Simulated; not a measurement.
## Point defect Ca vacancy in CaS (Fm-3m)

The numbers are results of PBE, PAW (plane waves to 420 eV), not measurements. The supercell holds 64 host sites (2×2×2 repeats of a cell of 8 atoms), with a 2×2×2 shifted k-point sampling for the final energies. Site at the start: the Ca site. Finite-size and sampling errors can reach tenths of an eV here. Levels are measured in PBE's own, too narrow, gap. Spin–orbit coupling is left out. Each state is the lowest found from its start.

Formation energies E_f are those of the neutral cell. Chemical conditions: Ca-rich (Δμ(Ca) = 0.00 eV; only phases computed here count, gases as isolated molecules at 0 K); S-rich (Δμ(Ca) = -4.35 eV; only phases computed here count, gases as isolated molecules at 0 K). Reference phases: Ca: fcc Ca.

```tsv
charge	moment (μB)	point group	largest move off a lattice site (Å)	E_f, Ca-rich (eV)	E_f, S-rich (eV)	above the lowest spin state (eV)
+1	1.0	Oh	0.09	–	–	0.00
+1	1.0	Oh	0.09	–	–	0.00
0	2.0	Oh	0.09	7.27	2.91	0.00
0	not spin-polarised	Oh	0.09	7.33	2.98	0.05
−1	1.0	Oh	0.10	–	–	0.00
−1	1.0	Oh	0.10	–	–	0.00
−2	not spin-polarised	Oh	0.11	–	–	0.00
```

Point groups are those of the whole cell at tolerances of 0.03 and 0.1 Å ("near" where only the looser one holds); none is given for unsettled states.

Starting moments that weren't kept: charge +1 began with 3 μB and ended with 1.0; charge −1 began with 3 μB and ended with 1.0.

All states together cost around 3 core-hours (rough).
